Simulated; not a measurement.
H-capped SiC nanowire along [111], 38 atoms a period besides the caps

Levels: PBE (plane waves to 420 eV, PAW); r2SCAN (plane waves to 500 eV, PAW). Unmarked values and the geometry are of the first. Mesh 1×1×4. No spin polarisation. Periodic along z alone, with about 11 Å of vacuum beside it. An idealised model, cut from the bulk lattice. It keeps the symmetry and period of its start, so it need not be a minimum against all distortions. Buckling under compression is shut out by symmetry and the short period.

| Property | Value |
|---|---|
| period along the axis (68 atoms) | 7.671 Å |
| largest distance between nuclei across the axis | 9.59 Å |
| energy over the bulk CSi and H2 molecule | -37 meV per atom other than the caps |
| PBE gap | 3.28 eV, direct at Γ |
| electron mass along the axis (PBE) | 0.41 mₑ |
| hole mass along the axis (PBE) | 0.41 mₑ |
| valence and conduction edges under the vacuum level (PBE) | 5.61 and 2.33 eV |
| r2SCAN gap at this geometry | 3.68 eV |
| axial stiffness dF/dε | 191 nN |

```
CELL_PARAMETERS angstrom
     21.00000     0.00000     0.00000
      0.00000    20.00000     0.00000
      0.00000     0.00000     7.67130
ATOMIC_POSITIONS crystal
  Si 0.32238 0.50000 0.67103
  C  0.32339 0.50000 0.91600
  Si 0.36481 0.42300 0.00270
  C  0.36617 0.42234 0.24827
  Si 0.36481 0.57700 0.00270
  C  0.36617 0.57766 0.24827
  Si 0.40684 0.34486 0.33406
  C  0.40737 0.34582 0.57925
  Si 0.40683 0.50000 0.33519
  C  0.40666 0.50000 0.58407
  Si 0.40684 0.65514 0.33406
  C  0.40737 0.65418 0.57925
  Si 0.44930 0.42210 0.66811
  C  0.44942 0.42230 0.91667
  Si 0.44930 0.57790 0.66811
  C  0.44942 0.57770 0.91667
  Si 0.49230 0.34572 0.00270
  C  0.49107 0.34662 0.24826
  Si 0.49214 0.50000 0.00139
  C  0.49214 0.50000 0.25121
  Si 0.49230 0.65428 0.00270
  C  0.49107 0.65338 0.24826
  Si 0.53479 0.42243 0.33519
  C  0.53489 0.42226 0.58407
  Si 0.53479 0.57757 0.33519
  C  0.53489 0.57774 0.58407
  Si 0.57702 0.34564 0.67104
  C  0.57652 0.34655 0.91600
  Si 0.57781 0.50000 0.66811
  C  0.57759 0.50000 0.91667
  Si 0.57702 0.65436 0.67104
  C  0.57652 0.65345 0.91600
  Si 0.61931 0.42272 0.00270
  C  0.61918 0.42428 0.24827
  Si 0.61931 0.57728 0.00270
  C  0.61918 0.57572 0.24827
  Si 0.66274 0.50000 0.33407
  C  0.66169 0.50000 0.57925
  H  0.28622 0.55969 0.60586
  H  0.28622 0.44031 0.60586
  H  0.27366 0.50000 0.96268
  H  0.33006 0.36189 0.94014
  H  0.31631 0.42206 0.29403
  H  0.33006 0.63811 0.94014
  H  0.31631 0.57794 0.29403
  H  0.37312 0.28353 0.26878
  H  0.35799 0.34431 0.62717
  H  0.43081 0.30017 0.62717
  H  0.37312 0.71647 0.26878
  H  0.43081 0.69983 0.62717
  H  0.35799 0.65569 0.62717
  H  0.45928 0.28355 0.94014
  H  0.51578 0.30114 0.29403
  H  0.45928 0.71645 0.94014
  H  0.51578 0.69886 0.29403
  H  0.54588 0.28290 0.60587
  H  0.64434 0.34259 0.60588
  H  0.60138 0.30133 0.96269
  H  0.54588 0.71710 0.60587
  H  0.64434 0.65741 0.60588
  H  0.60138 0.69867 0.96269
  H  0.68710 0.42166 0.94016
  H  0.64434 0.37908 0.29404
  H  0.68710 0.57834 0.94016
  H  0.64434 0.62092 0.29404
  H  0.73020 0.50000 0.26880
  H  0.68762 0.54415 0.62718
  H  0.68762 0.45585 0.62718
```
